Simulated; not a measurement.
The starting structures come from a database of crystals and need not be the phases stable at ambient conditions.

 Where the default PAW files enter, the runs use the earlier of the program's two default sets.

The decay constant κ of evanescent states in the gap governs leakage through a thin film.

Input:

```xyz
16
Lattice="3.8049 0.0000 0.0000 0.0000 7.5642 0.0000 0.0000 0.0000 7.5642" Properties=species:S:1:pos:R:3 pbc="T T T"
W      3.6888     1.8129     5.5950
W      0.1161     1.9692     1.8129
W      3.6888     5.7513     1.9692
W      0.1161     5.5950     5.7513
O      1.8761     1.8724     5.6545
O      1.9288     1.9097     1.8724
O      1.8761     5.6918     1.9097
O      1.9288     5.6545     5.6918
O      3.8020     5.6763     3.8051
O      0.0029     3.7591     5.6763
O      3.8020     1.8879     3.7591
O      0.0029     3.8051     1.8879
O      0.0029     5.6700     0.0230
O      3.8020     0.0230     1.8942
O      0.0029     1.8942     7.5412
O      3.8020     7.5412     5.6700
```

Space group of this cell: P-42_1m. The cell is strained (all lengths scaled by 0.98); by PBEsol its mean pressure is 2.8 GPa.

Transport runs along the normal of the first two printed cell vectors, the (100) plane of the conventional cell.

The gap is the functional's own. No spin-orbit coupling. Mid-gap values are interpolated on the energy grid.

Q: Compute, with PBEsol, the band gap and the smallest decay constant κ at mid-gap.

A: Gap 0.84 eV on a 8×4×4 mesh; κ = 0.129 1/Å, at the zone centre.
